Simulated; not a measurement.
Starting structure for Sc on the 1x1 (100) surface of rock-salt TiN (cut with top plane N + Ti), one in a 2x1 cell, started at the site 'bridge N-Ti (span 2.1 Å)'.

Host crystal: rock-salt TiN, a metal or without a clear band gap (PBE).

```yaml
crystal:
  lattice:
    - [6.00603, 0.00000, 0.00000]
    - [0.00000, 3.00301, 0.00000]
    - [0.00000, 0.00000, 25.50000]
  atoms:
    - { symbol: N, position: [0.00000, 0.00000, 0.37332] }
    - { symbol: N, position: [0.50000, 0.00000, 0.37332] }
    - { symbol: Ti, position: [0.25000, 0.50000, 0.37990] }
    - { symbol: Ti, position: [0.75000, 0.50000, 0.37990] }
    - { symbol: N, position: [0.25000, 0.50000, 0.45741] }
    - { symbol: N, position: [0.75000, 0.50000, 0.45741] }
    - { symbol: Ti, position: [0.00000, 0.00000, 0.45964] }
    - { symbol: Ti, position: [0.50000, 0.00000, 0.45964] }
    - { symbol: N, position: [0.00000, 0.00000, 0.54259] }
    - { symbol: N, position: [0.50000, 0.00000, 0.54259] }
    - { symbol: Ti, position: [0.25000, 0.50000, 0.54036] }
    - { symbol: Ti, position: [0.75000, 0.50000, 0.54036] }
    - { symbol: N, position: [0.25000, 0.50000, 0.62668] }
    - { symbol: N, position: [0.75000, 0.50000, 0.62668] }
    - { symbol: Ti, position: [0.00000, 0.00000, 0.62010] }
    - { symbol: Ti, position: [0.50000, 0.00000, 0.62010] }
    - { symbol: Sc, position: [0.12500, 0.25000, 0.74668] }
```

Level of theory: PBE (plane waves to 420 eV, PAW).

Slab: 17 atoms, 6.5 Å thick at the start under the adsorbate (thin: gaps and levels are the slab's own); k 5x10x1, smearing 0.1 eV, dipole-corrected; 8 atoms held, the rest relaxed; no symmetry held; no spin, no spin-orbit, no U, no dispersion correction. Held atoms (counted from 1): 1, 2, 3, 4, 5, 6, 7, 8.

Task: Which atoms move most when this structure relaxes, how far, and what energy is gained?

Result: the energy falls by 1.58 eV. At the end it is bonded to N + 4 Ti. In PBE it is, or lies within 0.03 eV of, the lowest of the starts that converged. Moves over a fifth of the largest (Å, atoms counted from 1):

```
atom    Δx    Δy     Δz
----  ----  ----  -----
Sc17  0.74  0.75  -0.97
```

Path of the relaxation:

```csv
step,E − E_final (eV),largest force component (eV/Å)
1,1.582,0.865
2,1.352,0.928
4,0.800,1.225
5,0.511,1.158
6,0.254,0.650
7,0.104,0.371
9,0.001,0.045
10,0.000,0.010
```
